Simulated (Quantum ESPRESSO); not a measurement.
Input and output of a zone-centre phonon calculation for Mg2Si (Fm-3m, 3 atoms in the cell) (Quantum ESPRESSO).

Method: LDA (PW92), PseudoDojo standard norm-conserving (LDA) pseudopotentials (plane waves; Quantum ESPRESSO 7.5).

```
Mg2Si
1.0
   -3.16547     0.00000     3.16547
    0.00000     3.16547     3.16547
   -3.16547     3.16547     0.00000
Mg Si
2 1
Direct
  0.25000   0.25000   0.25000
  0.75000   0.75000   0.75000
  0.00000   0.00000   0.00000
```

Reference input (self-consistent single point, DFT, LDA (PW92), plane waves, PseudoDojo standard norm-conserving (LDA) pseudopotentials): ecutwfc = 85 Ry; occupations = smearing; smearing = fermi-dirac; degauss = 0.000734986 Ry; potentials = {Mg: Mg.upf, Si: Si.upf}; K_POINTS = automatic 6 6 6 0 0 0; conv_thr = 1e-09 Ry; mixing_beta = 0.4. This run's input differs from it in these lines:

```diff
@@ -13,6 +13,5 @@
  ntyp = 2
- ecutwfc = 85
- occupations = 'smearing'
- smearing = 'fermi-dirac'
- degauss = 0.000734986
+ ecutwfc = 51
+ occupations = 'fixed'
+ nbnd = 20
 /
```

Step 2 (ph.x):

```fortran
phonons at the zone centre
&INPUTPH
 prefix = 'mg2si'
 outdir = './work'
 tr2_ph = 1.0d-14
 fildyn = 'dyn.G'
 epsil = .true.
/
0.0 0.0 0.0
```

Step 3 (dynmat.x):

```fortran
&INPUT
 fildyn = 'dyn.G'
 asr = 'crystal'
/
```

Log, with long lists cut:

Output of step 1:

```
     Self-consistent Calculation

     iteration #  1     ecut=    51.00 Ry     beta= 0.40

     Threshold (ethr) on eigenvalues was too large:
     Diagonalizing with lowered threshold

     total energy              =    -245.22324011 Ry
     estimated scf accuracy    <       0.17824696 Ry

     iteration #  2     ecut=    51.00 Ry     beta= 0.40

     total energy              =    -245.23954188 Ry
     estimated scf accuracy    <       0.01433117 Ry

     iteration #  3     ecut=    51.00 Ry     beta= 0.40

     total energy              =    -245.24043954 Ry
     estimated scf accuracy    <       0.00213041 Ry

   [... 3 blocks of this kind left out ...]

     iteration #  7     ecut=    51.00 Ry     beta= 0.40

     total energy              =    -245.24052191 Ry
     estimated scf accuracy    <          3.4E-09 Ry

     iteration #  8     ecut=    51.00 Ry     beta= 0.40
     End of self-consistent calculation

     highest occupied, lowest unoccupied level (ev):     5.7969    5.9629

!    total energy              =    -245.24052191 Ry
     estimated scf accuracy    <          2.5E-10 Ry

     convergence has been achieved in   8 iterations

     Forces acting on atoms (cartesian axes, Ry/au):

     atom    1 type  1   force =     0.00000000    0.00000000    0.00000000
   [... zero for the other atoms too ...]

     Total force =     0.000000     Total SCF correction =     0.000000

          total   stress  (Ry/bohr**3)                   (kbar)     P=     -895.31
  -0.00608618  -0.00000000  -0.00000000         -895.31       -0.00       -0.00
  -0.00000000  -0.00608618   0.00000000           -0.00     -895.31        0.00
  -0.00000000   0.00000000  -0.00608618           -0.00        0.00     -895.31

   JOB DONE.
```

Output of step 2:

```
     Reading xml data from directory:

     ./work/mg2si.save/

     G-vector sticks info
     --------------------
     sticks:   dense  smooth     PW     G-vecs:    dense   smooth      PW
     Sum        1015    1015    301                20995    20995    3479

     Reading collected, re-writing distributed wavefunctions in ./work/

     Number and degeneracy of irreps per q-point
       N         xq(1)         xq(2)         xq(3)   N irreps
       1   0.000000000   0.000000000   0.000000000       3
        3   3   3

     Calculation of q =    0.0000000   0.0000000   0.0000000

     phonons at the zone centre

     bravais-lattice index     =            2
     lattice parameter (alat)  =      11.9638  a.u.
     unit-cell volume          =     428.0981 (a.u.)^3
   [... lines left out ...]
     Using radial grid of 1510 points,  6 beta functions with:

     Mode symmetry, O_h (m-3m)  point group:

     Electric field:
     Dielectric constant
     Born effective charges as d Force / d E

     Atomic displacements:
     There are    3 irreducible representations

     Representation     1      3 modes -  To be done

     Representation     2      3 modes -  To be done

     Representation     3      3 modes -  To be done

     Alpha used in Ewald sum =   2.0000
     Electric Fields Calculation

      iter #   1   av.it.:   6.6
      thresh= 1.000E-02 alpha_mix =  0.700 |ddv_scf|^2 =  5.333E-07

      iter #   2   av.it.:  12.3
      thresh= 7.303E-05 alpha_mix =  0.700 |ddv_scf|^2 =  8.418E-08

   [... 3 blocks of this kind left out ...]

      iter #   6   av.it.:  12.5
      thresh= 1.307E-08 alpha_mix =  0.700 |ddv_scf|^2 =  2.785E-16

     End of electric fields calculation
          Dielectric constant in cartesian axis

          (      22.730045796       0.000000000      -0.000000000 )
          (       0.000000000      22.730045796       0.000000000 )
          (      -0.000000000       0.000000000      22.730045796 )

          Effective charges (d Force / dE) in cartesian axis without acoustic sum rule applied (asr)

           atom    1  Mg    Mean Z*:        1.88290
      Ex  (        1.88290       -0.00000       -0.00000 )
      Ey  (       -0.00000        1.88290        0.00000 )
      Ez  (       -0.00000        0.00000        1.88290 )
           atom    2  Mg    Mean Z*:        1.88290
      Ex  (        1.88290        0.00000       -0.00000 )
      Ey  (        0.00000        1.88290        0.00000 )
      Ez  (       -0.00000        0.00000        1.88290 )
           atom    3  Si    Mean Z*:       -4.55941
   [... lines left out ...]
     freq (    7) =       8.074657 [THz] =     269.341579 [cm-1]
     freq (    8) =       8.074657 [THz] =     269.341579 [cm-1]
     freq (    9) =       8.074657 [THz] =     269.341579 [cm-1]
 **************************************************************************

     Mode symmetry, O_h (m-3m)  point group:

     freq (   1-   3) =         25.1  [cm-1]   --> T_1u G_15  G_4- I
     freq (   4-   6) =        255.3  [cm-1]   --> T_2g G_25' G_5+ R
     freq (   7-   9) =        269.3  [cm-1]   --> T_1u G_15  G_4- I
   JOB DONE.
```

Output of step 3:

```
     diagonalizing the dynamical matrix ...

 q =      0.00000000     0.00000000     0.00000000
 **************************************************************************
     freq (    1) =      -0.000000 [THz] =      -0.000005 [cm-1]
 (  0.002481   0.000000    -0.048891   0.000000    -0.575271   0.000000   )
 (  0.002481   0.000000    -0.048891   0.000000    -0.575271   0.000000   )
 (  0.002481   0.000000    -0.048891   0.000000    -0.575271   0.000000   )
     freq (    2) =       0.000000 [THz] =       0.000003 [cm-1]
 (  0.058117  -0.000000    -0.572333   0.000000     0.048892  -0.000000   )
 (  0.058117  -0.000000    -0.572333   0.000000     0.048892  -0.000000   )
 (  0.058117  -0.000000    -0.572333   0.000000     0.048892  -0.000000   )
     freq (    3) =       0.000000 [THz] =       0.000006 [cm-1]
 (  0.574412   0.000000     0.058118   0.000000    -0.002462   0.000000   )
 (  0.574412   0.000000     0.058118   0.000000    -0.002462   0.000000   )
 (  0.574412   0.000000     0.058118   0.000000    -0.002462   0.000000   )
     freq (    4) =       7.652561 [THz] =     255.261962 [cm-1]
 ( -0.081983   0.000000     0.698059  -0.000000     0.077414  -0.0
     Polarizability (A^3 units)
     multiply by 0.121310 for Clausius-Mossotti correction
       109.697678    0.000000   -0.000000
         0.000000  109.697678    0.000000
        -0.000000    0.000000  109.697678

     IR activities are in (D/A)^2/amu units

# mode   [cm-1]    [THz]      IR
    1     -0.00   -0.0000    0.0000
    2      0.00    0.0000    0.0000
    3      0.00    0.0000    0.0000
   [... 6 lines left out ...]

   JOB DONE.
 -0.062489   0.000000    -0.437211   0.000000   )
 ( -0.123755   0.000000     0.108156   0.000000     0.756733   0.000000   )
     freq (    8) =       8.072190 [THz] =     269.259284 [cm-1]
 (  0.256996   0.000000    -0.354312   0.000000     0.092669   0.000000   )
 (  0.256996   0.000000    -0.354312   0.000000     0.092669   0.000000   )
 ( -0.444813   0.000000     0.613248   0.000000    -0.160393   0.000000   )
     freq (    9) =       8.072190 [THz] =     269.259284 [cm-1]
 (  0.359182   0.000000     0.265950   0.000000     0.020729   0.000000   )
 (  0.359182   0.000000     0.265950   0.000000     0.020729   0.000000   )
 ( -0.621679   0.000000    -0.460311   0.000000    -0.035879   0.000000   )
 **************************************************************************
```

The run converged in 8 iterations. 

Summary of the result:
- Free energy E − TS = -3336.6673 eV
- Top of the valence band (on the code's own zero) = 5.80 eV
- Gap on the k-point mesh = 0.17 eV
- Pressure = -89.53 GPa (an artefact of the low cutoff of 51 Ry; the reference input at 85 Ry gives -1.89 GPa for the same cell)
- Zone-centre frequencies (cm⁻¹; negative means imaginary) = 0, 0, 0, 255, 255, 255, 269, 269, 269
- ε∞ at this k-point mesh, which may be far from converged in small-gap cells (xx, yy, zz) = 22.7, 22.7, 22.7
- Born charges at this mesh, after the acoustic sum rule was imposed (mean of the diagonal, e) = Mg 2.15, Mg 2.15, Si -4.29

The starting cell has typed, rounded lattice constants, without a prior relaxation at this level. Its lattice was rescaled by up to half a per cent. The frequencies listed for the zone centre hold no LO-TO term.
